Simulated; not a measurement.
Results of r²SCAN (PAW) for antifluorite K2S.

Numerical settings: plane-wave cutoff 560 eV, 8×8×8 k mesh, Fermi–Dirac smearing 0.01 eV, scalar-relativistic PAW data made under PBE.

Properties against volume:

```csv
V (Å³/atom),P (GPa),direct gap at Γ (eV),smallest gap on the k mesh (eV)
31.824,1.43,3.169,2.908
32.501,0.90,3.093,2.855
33.178,0.43,3.020,2.803
33.855,0.00,2.950,2.753
34.532,-0.38,2.883,2.704
35.209,-0.73,2.818,2.656
35.886,-1.03,2.756,2.609
```

The fundamental gap (2.75 eV at the equilibrium volume, with added k points) lies elsewhere than Γ–Γ.
